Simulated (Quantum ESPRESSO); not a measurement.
Input and output of a self-consistent single point for C (P6_3mc, 12 atoms in the cell) (Quantum ESPRESSO).

Method: PBE, GBRV 1.5 ultrasoft (PBE) pseudopotentials (plane waves; Quantum ESPRESSO).

```yaml
crystal:
  lattice:
    - [2.45625, 0.00000, 0.00000]
    - [-1.22812, 2.12717, 0.00000]
    - [0.00000, 0.00000, 29.49188]
  atoms:
    - { symbol: C, position: [0.66667, 0.33333, 0.99837] }
    - { symbol: C, position: [0.33333, 0.66667, 0.49837] }
    - { symbol: C, position: [0.66667, 0.33333, 0.49837] }
    - { symbol: C, position: [0.33333, 0.66667, 0.99837] }
    - { symbol: C, position: [0.66667, 0.33333, 0.73279] }
    - { symbol: C, position: [0.33333, 0.66667, 0.23279] }
    - { symbol: C, position: [0.66667, 0.33333, 0.23279] }
    - { symbol: C, position: [0.33333, 0.66667, 0.73279] }
    - { symbol: C, position: [0.00000, 0.00000, 0.61584] }
    - { symbol: C, position: [0.00000, 0.00000, 0.11584] }
    - { symbol: C, position: [0.66667, 0.33333, 0.61584] }
    - { symbol: C, position: [0.33333, 0.66667, 0.11584] }
```

Reference input (self-consistent single point, DFT, PBE, plane waves, GBRV 1.5 ultrasoft (PBE) pseudopotentials): ecutwfc = 40 Ry; ecutrho = 200 Ry; occupations = smearing; smearing = cold; degauss = 0.0099958 Ry; potentials = {C: c_pbe_v1.2.uspp.F.UPF}; K_POINTS = automatic 12 12 1 0 0 0; conv_thr = 1e-09 Ry; mixing_beta = 0.4. This run's input differs from it in these lines:

```diff
@@ -15,4 +15,4 @@
  ntyp = 1
- ecutwfc = 40
- ecutrho = 200
+ ecutwfc = 80
+ ecutrho = 400
  occupations = 'smearing'
```

Output (repeated stretches shortened):

```
     Self-consistent Calculation

     iteration #  1     ecut=    80.00 Ry     beta= 0.40

---- Real-time Memory Report at c_bands before calling an iterative solver
           226 MiB given to the printing process from OS
           205 MiB allocation reported by mallinfo(arena+hblkhd)
------------------

     total energy              =    -137.93710626 Ry
     estimated scf accuracy    <       1.14189733 Ry

     iteration #  2     ecut=    80.00 Ry     beta= 0.40

---- Real-time Memory Report at c_bands before calling an iterative solver
           352 MiB given to the printing process from OS
   [... lines left out ...]
           379 MiB given to the printing process from OS
           276 MiB allocation reported by mallinfo(arena+hblkhd)
------------------

     negative rho (up, down):  2.346E-05 0.000E+00

     total energy              =    -137.88482931 Ry
     estimated scf accuracy    <          1.3E-09 Ry

     iteration # 14     ecut=    80.00 Ry     beta= 0.40

---- Real-time Memory Report at c_bands before calling an iterative solver
           379 MiB given to the printing process from OS
           276 MiB allocation reported by mallinfo(arena+hblkhd)
------------------

     negative rho (up, down):  2.353E-05 0.000E+00
     End of self-consistent calculation

     the Fermi energy is     3.5102 ev

!    total energy              =    -137.88482931 Ry
     estimated scf accuracy    <          1.3E-10 Ry
     smearing contrib. (-TS)   =      -0.00036029 Ry
     internal energy E=F+TS    =    -137.88446903 Ry

     convergence has been achieved in  14 iterations

     negative rho (up, down):  2.353E-05 0.000E+00

     Forces acting on atoms (cartesian axes, Ry/au):

     atom    1 type  1   force =    -0.00000000   -0.00000000   -0.00178491
     atom    2 type  1   force =     0.00000000    0.00000000   -0.00178491
     atom    3 type  1   force =     0.00000000    0.00000000   -0.00118736
     atom    4 type  1   force =     0.00000000    0.00000000   -0.00118736
     atom    5 type  1   force =     0.00000000    0.00000000    0.00124945
   [... lines left out ...]
     Total force =     0.004408     Total SCF correction =     0.000018
   [... lines left out ...]

     negative rho (up, down):  2.353E-05 0.000E+00
          total   stress  (Ry/bohr**3)                   (kbar)     P=       25.89
   0.00022799   0.00000000  -0.00000000           33.54        0.00       -0.00
   0.00000000   0.00022799  -0.00000000            0.00       33.54       -0.00
   0.00000000   0.00000000   0.00007195            0.00        0.00       10.58

   JOB DONE.
```

The run converged in 14 iterations. Against the reference run the free energy goes down by 8.9 meV/atom, the pressure goes from 2.42 to 2.59 GPa and the largest force hardly changes (0.049 to 0.048 eV/Å). The full log also holds: “c_bands:  1 eigenvalues not converged”.

The cell holds stacks of three graphene layers separated by wide empty gaps, not bulk graphite or diamond, so the pressure is an average over a cell that includes empty space. It comes from a database of computed structures (which also holds hypothetical and non-ambient phases and stackings), without a prior relaxation at this level.

Cost on one core of a shared machine: roughly 2 min.
